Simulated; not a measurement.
# Input and output of a self-consistent single point for a (110) slab of MoSi2 (cut from a parent of space group no. 139; 18 atoms in the cell)

Method of the run: LDA (PW92), PAW files made with PBE (plane waves).

This input was run:

Input:
```yaml
crystal:
  lattice:
    - [4.539626, 0.000000, 0.000000]
    - [0.000000, 7.850000, 0.000000]
    - [0.000000, 0.000000, 14.539600]
  atoms:
    - { symbol: Si, position: [0.239781, 0.830776, 0.338874] }
    - { symbol: Si, position: [0.746203, 0.666509, 0.344787] }
    - { symbol: Si, position: [0.746611, 0.341393, 0.345496] }
    - { symbol: Si, position: [0.265533, 0.166935, 0.343804] }
    - { symbol: Si, position: [0.737439, 0.833703, 0.499629] }
    - { symbol: Si, position: [0.269295, 0.668879, 0.496559] }
    - { symbol: Si, position: [0.236101, 0.334584, 0.500461] }
    - { symbol: Si, position: [0.740758, 0.159836, 0.503053] }
    - { symbol: Si, position: [0.250069, 0.836969, 0.660578] }
    - { symbol: Si, position: [0.744781, 0.669893, 0.657999] }
    - { symbol: Si, position: [0.758870, 0.333428, 0.654553] }
    - { symbol: Si, position: [0.251807, 0.164808, 0.655711] }
    - { symbol: Mo, position: [0.756047, -0.000167, 0.349199] }
    - { symbol: Mo, position: [0.246563, 0.496100, 0.340135] }
    - { symbol: Mo, position: [0.233342, -0.006794, 0.498516] }
    - { symbol: Mo, position: [0.751899, 0.493441, 0.497970] }
    - { symbol: Mo, position: [0.759920, 0.006584, 0.658428] }
    - { symbol: Mo, position: [0.264982, 0.503122, 0.654248] }
basis:
  ecutwfc: 420.0
kpoints:
  mp_grid: { grid: [5, 3, 1] }
hamiltonian:
  xc: lda
  pseudopotentials: { paw: { folder: ./paw }, kind: paw }
efield:
  axis: 3
  dipole_correction: true
scf:
  occupations: { method: gaussian, width: 0.2 }
output:
  forces: true
  eigenvalues: true
```

Log, with long lists cut:

```
WARN dft: RAYON_NUM_THREADS=1 ignored (pool sized by the plan → 1); use --threads N
Pseudopotentials: kind: paw
Pseudopotential: Si, paw, valence charge 4
Pseudopotential: Mo, paw, valence charge 14
Crystal: 18 atoms, lattice volume = 518.134 Å³
Basis set: ecut = 420 eV, 10149 PW (Γ)
Bands: 84, of which v1, the nominal top of the filled ones, is band 66 counted from 1 (65 counted from 0)
Symmetry: 1 space group operations
Space group: P1 (ITA 1), of the structure as read, at distance tolerance 8.0e-5 Å
k-points: 8 of 15 (time reversal used)
PAW frozen core: Si, regenerated for the run's functional, and the local potential with it
PAW frozen core: Mo, regenerated for the run's functional, and the local potential with it
Initial density: superposition of atomic densities (neutral atoms: chi_scale 0, normalization atom)
Initial wavefunctions: pseudopotential atomic-orbital guess
Eigensolver: davidson
Functional: x = slater, c = lda
SCF iter   1: F=—  HF=-36368.925916 eV  |F-HF|=—  |Δ(HF+E_count)|=         —  Δρ=5.82e-2  dr2=4.43e1  ethr=3.10e-3  p=0.000 e·Å  D=7.48e-5 V/Å  ΔV_dip=-0.00 eV  dr2_dipole=1.55e-2  V_vac-E_F(+/−)=6.66/6.68 eV  ⟨swp⟩=10.8  Hψ=3984  notcnv=0
all-band conjugate gradients solve this SCF's bands
efield: sawtooth ramp at fractional position 0.9497 (placed from the atoms, in the widest stretch of the axis that holds none …
preconditioner: auto → LDOS
SCF iter   2: F=—  HF=-36370.920474 eV  |F-HF|=—  |Δ(HF+E_count)|=    1.99e0  Δρ=7.06e-2  dr2=6.48e1  ethr=3.10e-3  p=-0.002 e·Å  D=-8.04e-4 V/Å  ΔV_dip=0.01 eV  dr2_dipole=1.36e-2  V_vac-E_F(+/−)=4.03/4.02 eV  ⟨swp⟩=4.2  Hψ=1835  notcnv=0  defer=53
   [... lines left out ...]
SCF iter  12: F=-36359.781817 eV  HF=-36359.781817 eV  |F-HF|=1.29e-9  |Δ(HF+E_count)|=   1.11e-7  Δρ=1.24e-6  dr2=1.31e-8  ethr=7.58e-11  p=0.001 e·Å  D=3.31e-4 V/Å  ΔV_dip=-0.00 eV  dr2_dipole=4.64e-11  V_vac-E_F(+/−)=4.33/4.34 eV  ⟨swp⟩=21.6  [...]
WARN: efield: at this solve's end the planar-averaged density reaches 3.83e-4 e/Å³ inside the ramp window [0.8809, 0.1185] (bound 1e-5 e/Å³) …
SCF 1 converged in 12 iterations: F = -36359.781817 eV  dr2 = 1.31e-8
SCF converged after 12 iterations
Free energy (F): -36359.781817 eV
Harris-Foulkes:  -36359.781817 eV  (|F-HF|=1.29e-9)
Internal energy: -36359.613763 eV  (E = F + TS)
E sigma→0 (E₀):  -36359.697790 eV
Entropy (-TS):   -0.168054 eV (-9.336 meV/atom)
Fermi energy:    5.025745 eV
Dipole field:    D = 0.000325 V/Å  (p = 0.000932 e·Å, saw-weighted, corrected)
Work function:   Φ+ = withheld (plateau slope 4.9e-2 eV/Å)   Φ− = withheld (plateau slope 2.4e-2 eV/Å)
Levels:          The Fermi level and band energies are counted from a zero that moves with the ramp; work functions are not
Vacuum region:   at the solve's end the planar-averaged density reaches 3.83e-4 e/Å³ inside the ramp window [0.8809, 0.1185] (bound 1e-5 e/Å³)
--- Per-component energies (eV) ---
  E_band       = -1661.659400
  E_kinetic    = 3044.826221
  E_local      = -38761.746018  (includes V_loc(G=0)·N_el)
  E_nonlocal   = 1202.973689
  E_hartree    = 17879.013367
  E_xc         = -1729.241462
  E_vxc        = -1901.023557  (∫ρ·V_xc dr)
  E_paw        = -24419.401839  (= ΣΔE_a)
  E_vpaw       = -1004.720344  (= ΣTr[D̂ρ^β])
  E_aug_tail   = 0.000691  (compensation charges beyond the density's cutoff)
  E_efield     = 0.000000  (sawtooth field / dipole correction)
  E_vefield    = -0.000100  (∫n·V_field dr)
  E_ewald      = 6420.112724
  E_core_change = 3.848863  (= ΣΔE_core)
  E_smearing   = -0.168054  (= −TS)
  E_closure    = 0.000000  (closes the sum)
  Σ components = -36359.781817   (vs F -36359.781817, Δ=0.00e0)
--- Forces (eV/Å), atoms counted from 1 ---
  atom   1  Si     0.30843100     0.38263253     0.18770327
  atom   2  Si     0.00314663    -0.09601422    -0.11326062
  atom   3  Si     0.12796223    -0.48814080    -0.18977825
  atom   4  Si    -0.40600921    -0.37106736     0.17248504
  atom   5  Si     0.56884017     0.35227430     0.18793844
  atom   6  Si    -0.89011433    -1.00686863     0.27874215
  atom   7  Si     0.56396291     0.39420316    -0.14306941
  atom   8  Si     0.01262887    -0.09103191    -0.34546196
  atom   9  Si     0.00795890     0.12669989    -0.24211881
   [... lines left out ...]
  atom  14  Mo     0.15958576     0.36685838     2.15606410
  atom  15  Mo     1.00079283     0.50261943     0.39237391
  atom  16  Mo    -0.36603391     0.76247643     0.58498347
  atom  17  Mo    -0.55923113    -0.66802841    -2.03093706
  atom  18  Mo    -0.56637347    -0.29735628    -1.74788037
  max |Σ_I F_I| component: 3.11e-5 eV/Å
--- Band table (eV; the first three rows and the last of 8) ---
  k-point 0: bands = ["-55.4795", "-55.4398", "-55.3372", "-55.3355", "-55.2873", "-55.2403", "-29.7556", "-29.7517", "-29.7364", "-29.7184", "-29.6788", "-29.6292", "-29.6057", "-29.5929", "-29.5474", "-29.5463", "-29.5349", "-29.5046", "-29.4826", [...]
  k-point 1: bands = ["-55.4795", "-55.4398", "-55.3372", "-55.3355", "-55.2873", "-55.2403", "-29.7555", "-29.7517", "-29.7365", "-29.7183", "-29.6784", "-29.6298", "-29.6055", "-29.5929", "-29.5472", "-29.5464", "-29.5349", "-29.5046", "-29.4826", [...]
  k-point 2: bands = ["-55.4792", "-55.4394", "-55.3373", "-55.3357", "-55.2874", "-55.2405", "-29.7670", "-29.7541", "-29.7401", "-29.7280", "-29.6783", "-29.6322", "-29.6023", "-29.5835", "-29.5594", "-29.5501", "-29.5219", "-29.4980", "-29.4827", [...]
  k-point 7: bands = ["-55.4786", "-55.4387", "-55.3374", "-55.3360", "-55.2876", "-55.2407", "-29.7830", "-29.7590", "-29.7491", "-29.7393", "-29.6767", "-29.6337", "-29.6015", "-29.5844", "-29.5535", "-29.5495", "-29.5184", "-29.4923", "-29.4804", [...]
```

The run converged in 12 iterations.

The starting cell has typed, rounded lattice constants, without a prior relaxation at this level. The slab is cut from that crystal, and its faces are unrelaxed. Its atoms were displaced at random. Spin polarisation is off. Forces in this geometry exceed 1 eV/Å.

Cost on one core of a shared machine: roughly 40 s.
